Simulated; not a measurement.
Consider this model of liquid or glassy (it is in mid-quench) Si₁₂Sn₁₂O₃₆. The frame is taken from the quench, at a set temperature of 1522 K (mean kinetic temperature of the ramp that ends there 1775 K), run with the CHGNet potential and a short-range wall. O atoms were pushed apart under 1.9 Å during the dynamics, to hinder bonds among them. The volume is set by the preparation, not predicted. It is a model cell: composition and starting density were chosen by hand, and all elements were melted together. The stretch lasted under a few ps.

```
CELL_PARAMETERS angstrom
      9.98418     0.00000     0.00000
      0.00000     9.98418     0.00000
      0.00000     0.00000     9.98418
ATOMIC_POSITIONS crystal
  Si 0.76309 0.17778 0.38549
  Si 0.30789 0.65476 0.98325
  Si 0.26433 0.36507 0.56178
  Si 0.42856 0.83883 0.20370
  Si 0.03665 0.96475 0.75372
  Si 0.88693 0.92766 0.48214
  Si 0.30282 0.33430 0.09828
  Si 0.56448 0.38444 0.51905
  Si 0.84414 0.43434 0.01389
  Si 0.57272 0.99032 0.02980
  Si 0.77384 0.49789 0.71123
  Si 0.59236 0.26384 0.12824
  Sn 0.38086 0.39888 0.82979
  Sn 0.05155 0.27940 0.84330
  Sn 0.03086 0.38820 0.38297
  Sn 0.66172 0.82451 0.67465
  Sn 0.09495 0.73037 0.21748
  Sn 0.98978 0.12000 0.14211
  Sn 0.21874 0.93688 0.47760
  Sn 0.03213 0.63413 0.61155
  Sn 0.81047 0.73644 0.96476
  Sn 0.33608 0.94866 0.80080
  Sn 0.42179 0.69579 0.58505
  Sn 0.72351 0.67638 0.27269
  O  0.20152 0.39027 0.71719
  O  0.52750 0.78121 0.31522
  O  0.89286 0.47156 0.57243
  O  0.43763 0.71047 0.06601
  O  0.48071 0.89178 0.58290
  O  0.16875 0.27154 0.16189
  O  0.81976 0.43167 0.84997
  O  0.35413 0.64079 0.82941
  O  0.18298 0.89297 0.69012
  O  0.42885 0.30308 0.17597
  O  0.66891 0.20027 0.25389
  O  0.28914 0.48858 0.02835
  O  0.73447 0.66396 0.75875
  O  0.80962 0.77822 0.50997
  O  0.12727 0.08498 0.83008
  O  0.62266 0.46624 0.66407
  O  0.58096 0.16036 0.98673
  O  0.92160 0.20321 0.33512
  O  0.02797 0.94102 0.40352
  O  0.27095 0.81984 0.26709
  O  0.25545 0.51643 0.50236
  O  0.92954 0.28469 0.02602
  O  0.52814 0.90009 0.90425
  O  0.95490 0.02663 0.62831
  O  0.28988 0.25098 0.93049
  O  0.14980 0.27262 0.48951
  O  0.95633 0.83773 0.81252
  O  0.69749 0.39344 0.08648
  O  0.17414 0.76749 0.02066
  O  0.43444 0.31272 0.58950
  O  0.91698 0.56442 0.07607
  O  0.45291 0.99932 0.15469
  O  0.55141 0.47880 0.38933
  O  0.69601 0.25492 0.50340
  O  0.76202 0.01585 0.44244
  O  0.72569 0.90992 0.03743
```

The numbers are results of PBE, scalar-relativistic without spin-orbit coupling (plane waves to 420 eV, PAW), not measurements. Sampling: the zone centre alone; Fermi-Dirac width 0.1 eV; no spin polarisation.

Problem. What static pressure (without the ions' kinetic part) does the frame have on this sampling and cutoff?

Solution. 0.70 GPa

Problem. What forces act on the atoms?

Solution. 
```tsv
atom	Fx	Fy	Fz
Si1	0.39	-2.00	-0.59
Si2	-0.80	1.65	0.94
Si3	0.03	0.93	0.86
Si4	-1.87	-2.56	-1.00
Si5	1.01	-0.37	0.00
Si6	1.13	0.31	3.33
Si7	-5.80	-1.28	-5.02
Si8	3.10	0.02	0.01
Si9	-0.41	-2.79	1.35
Si10	1.59	0.71	-1.72
Si11	-0.17	1.68	-1.94
Si12	-0.14	0.88	-2.06
Sn13	2.15	0.76	-0.61
Sn14	1.07	-0.34	-1.14
Sn15	-0.48	0.64	-1.50
Sn16	0.76	4.23	-0.01
Sn17	0.00	0.00	-1.16
Sn18	1.11	0.48	0.16
Sn19	1.42	1.16	-0.60
Sn20	0.47	0.10	-0.02
Sn21	0.35	1.15	-1.11
Sn22	2.60	1.82	2.02
Sn23	-0.99	-2.05	-0.87
Sn24	-2.01	-0.05	1.14
O25	1.21	-0.06	-0.91
O26	1.75	-0.39	-0.13
O27	-1.56	1.00	2.97
O28	-0.15	2.03	2.85
O29	-1.20	0.42	0.67
O30	-0.70	0.31	1.27
O31	0.02	0.16	0.17
O32	-0.83	0.53	-0.77
O33	-2.77	-1.63	-1.87
O34	6.41	-0.80	1.39
O35	-0.14	-1.04	-0.12
O36	-0.46	0.85	1.09
O37	2.12	-4.14	0.65
O38	1.77	0.79	-0.88
O39	-2.00	-1.50	0.21
O40	-0.15	-1.67	-2.07
O41	0.54	-0.22	3.19
O42	-1.09	0.46	0.25
O43	-1.23	-1.34	-1.37
O44	1.46	0.84	0.19
O45	-0.33	0.24	-0.68
O46	-1.01	1.07	0.83
O47	-0.80	0.27	-0.90
O48	-1.32	-1.21	-1.58
O49	-0.40	0.55	3.18
O50	1.69	-1.19	0.57
O51	-0.45	-0.19	0.94
O52	-1.01	-0.07	0.05
O53	1.48	-2.70	-0.22
O54	-2.84	-0.14	-1.24
O55	-0.07	-1.45	-0.36
O56	1.26	-2.24	-0.70
O57	0.60	-0.34	1.04
O58	-2.31	2.97	1.68
O59	-0.92	2.34	-2.08
O60	-1.12	2.38	2.21
```
(forces in eV/Å)
